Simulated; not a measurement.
# Hypothetical fluorite HfSi2: biaxial strain +0.23 %, plane normal [001], relaxed out of plane

Base system: HfSi$_{2}$ in the fluorite structure (space group Fm-3m, No. 225; a = 6.182 Å; a hypothetical phase, not in the database extracts checked; relaxed with 0.1 eV smearing). Axes: x, y, z lie along the cube axes.

Now apply this change: biaxial strain +0.23 %, plane normal [001], relaxed out of plane (Cartesian); in-plane vectors clamped, the third vector and the atoms free.

The values are results of PBEsol, scalar-relativistic without spin-orbit coupling, not measurements. Γ-centred 16×16×16 mesh, Fermi–Dirac width 0.1 eV.

- Volume per atom: 18.95 Å³ (base 19.69 Å³)
- Space group: I4/mmm (No. 139) (base Fm-3m (No. 225))
- Shortest interatomic distance: 2.644 Å (base 2.677 Å)
- Energy relative to the base (free energy F): -1.9 meV/atom
- Pressure (mean of the normal stresses, compression positive): 3.6 GPa (base 0.0 GPa)
- Band gap: zero (base zero)
- Out-of-plane strain: -4.21 %

Cost of the whole job for the changed cell (relaxation, final SCF and bands): very roughly 2.2 core-minutes.

Stability against other distortions was not tested. All final runs are without spin polarisation. Under biaxial strain +0.23 %, plane normal [001], relaxed out of plane the cell ends below the base's energy, and its in-plane stress is compressive although the plane was stretched. The atoms keep their symmetry-fixed sites, so the energy gain comes from the change of the cell alone: at this level the cubic cell is not the lowest state under tetragonal distortion. Whether it is a shallow local minimum or unstable already at infinitesimal strain can't be told from this one strained cell.
